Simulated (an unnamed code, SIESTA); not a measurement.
ScCl₃ (R-3, 8 atoms in the cell) computed with different codes at matched settings

Self-consistent single point.

```
ScCl3
1.0
    3.20436     1.85004     6.08369
   -3.20436     1.85004     6.08369
    0.00000    -3.70008     6.08369
Sc Cl
2 6
Direct
  0.33332   0.33332   0.33332
  0.66668   0.66668   0.66668
  0.71815   0.43702   0.07745
  0.28185   0.56298   0.92255
  0.07745   0.71815   0.43702
  0.92255   0.28185   0.56298
  0.43702   0.07745   0.71815
  0.56298   0.92255   0.28185
```

Shared settings, as the unnamed code writes them: kpoints.mp_grid.grid = 6 6 6; scf.occupations.method = fermi_dirac; scf.occupations.width = 0.02 eV. Potentials and cutoffs stand in the table.

| code | model | pressure (GPa) | largest force (eV/Å) | gap on the mesh (eV) | cutoff |
|---|---|---|---|---|---|
| SIESTA | GGA PBEsol, numerical atomic orbitals DZP, PseudoDojo PBEsol standard norm-conserving potentials (rewritten from UPF to PSML) | -2.04 | 0.174 | 3.511 | grid 350 Ry |
| unnamed code | PBEsol, PAW files made with PBE | -1.21 | 0.228 | 3.724 | default |

Gaps are read on the mesh.

The spread over the programs that give each value: pressure within 0.83 GPa; largest force within 0.054 eV/Å; gap on the mesh within 0.213 eV.

SIESTA uses small atom-centred bases, whose incompleteness enters pressures, forces and empty levels differently from a plane-wave cutoff. The unnamed code's pressure is given at a fixed set of plane waves, as the other plane-wave codes print theirs.

On the base mesh (4 4 4) the same programs gave: the unnamed code pressure -1.21 GPa, gap on the mesh 3.735 eV; SIESTA pressure -2.04 GPa, gap on the mesh 3.523 eV.

The starting cell comes from a database of computed structures (which also holds hypothetical and non-ambient phases and stackings), without a prior relaxation at this level.

Left out of this page: CP2K (on another mesh).

Keys are those of the unnamed code.
